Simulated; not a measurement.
For TaSe₂ (P6₃/mmc, No. 194; undistorted form, which takes a superstructure on cooling), PBE (PAW) gives:

| Quantity | Result |
|---|---|
| lattice constant a | 3.471 Å |
| c axis length | 14.313 Å |

**Question.** What does PBE-D4 (PAW) give for the same quantities?

**Answer.** 
- lattice constant a: 3.435 Å (drops by 1.0 %)
- lattice parameter c: 12.585 Å (decreases by 12 %)

Changes are worked out from the printed values.

Unless a cell is named, each level is at its own relaxed cell (PBE 24.90, PBE-D4 21.44 Å³/atom).

Levels without +SOC leave out spin–orbit coupling, which shifts energies and cells of such heavy elements.

The program's density-functional and Hartree–Fock values are scalar-relativistic unless marked +SOC, with PAW data made under PBE.
